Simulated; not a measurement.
Base system: Ta in the bcc (W type) structure (space group Im-3m, No. 229; a = 3.254 Å; relaxed with 0.1 eV smearing). Axes: x, y, z lie along the cube axes.

Method: LDA, PAW, 420 eV (without spin-orbit coupling).

Strains are applied to the cell and any free atomic positions relax.

One change was made to it. Results:

```csv
quantity,base,after
energy relative to the base (free energy F),0 meV/atom,+6.7 meV/atom
shortest interatomic distance,2.818 Å,2.799 Å
```

**Question.** Which of these changes matches the shifts?
(A) uniaxial strain ε_zz = +1.00 %
(B) uniaxial strain ε_zz = −2.00 %
(C) uniaxial strain ε_zz = +1.50 %
(D) uniaxial strain ε_zz = −1.50 %
(E) uniaxial strain ε_zz = −3.00 %

**Answer.** B, uniaxial strain ε_zz = −2.00 %. For comparison, the energy relative to the base in the other runs: uniaxial strain ε_zz = +1.00 % gives +1.6 meV/atom; uniaxial strain ε_zz = −1.50 % gives +3.7 meV/atom; uniaxial strain ε_zz = +1.50 % gives +3.5 meV/atom; uniaxial strain ε_zz = −3.00 % gives +15 meV/atom.

Whether these cells are dynamically stable was not tested. All final runs are without spin polarisation.
